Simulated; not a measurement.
Start from CdGa₂Se₄ (space group I-4, No. 82; a = 5.7263 Å, c = 10.7810 Å). Axes: x, y, z lie along a, b, c of the conventional cell.

Calculations: PBEsol, PAW, 420 eV (scalar-relativistic without spin-orbit coupling).

Before the change:

| Property | Result |
|---|---|
| Band gap | 1.37 eV |
| Electron mass | 0.18 mₑ along c, 0.11 mₑ across (at Γ) |

Modification: the cell is compressed by 0.75 % along x with no lateral relaxation, atoms relaxed at fixed cell.

### Question
What does the calculation give for the band gap, electron mass, largest internal atomic displacement and stress after the change?

### Answer
The band gap drops by 0.01 eV (1.37 eV → 1.36 eV); the electron mass becomes 0.18 mₑ along z, 0.11 mₑ across (at Γ) (base: 0.18 mₑ along c, 0.11 mₑ across (at Γ)); the largest internal atomic displacement comes out as 0.011 Å; the stress (xx, yy, zz, yz, xz, xy; compression positive) is (0.40, 0.17, 0.24, 0.00, 0.00, 0.00) GPa.

The cells carry an imposed strain or load. Effective masses come from finite differences of ±0.01 Å⁻¹. No phonon test of stability was made.
